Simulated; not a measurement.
Structures of equal composition on the (100) surface of rock-salt TiN: Al on all Ti sites of the second plane; Al on all Ti sites of the top plane. The slabs share one bottom face, and each structure is named by its start. These are constructed structures in small cells; real faces may alloy, dewet or reconstruct in larger ones, and not all known structures of the face are among them. Slabs of about 13 Å with all that they carry, Fermi-Dirac smearing of 0.1 eV. Bottom of the slabs: a bare face, its two planes held. Relaxed from the named starts with such symmetry as they have, on meshes of like density; energies extrapolated to zero smearing; no spin-orbit coupling, no U. Spin-polarised runs, if any, are marked in brackets, and their order is one that fits the cell; the others ran without spin.

Host crystal: rock-salt TiN, a metal or without a clear band gap (PBE).

All values below come from PBE (plane waves to 420 eV, PAW).

**Question.** Put the candidates in order of energy per 1x1 cell, lowest first, for PBE.

**Answer.** Al on all Ti sites of the top plane (0.000 eV), Al on all Ti sites of the second plane (0.262 eV)
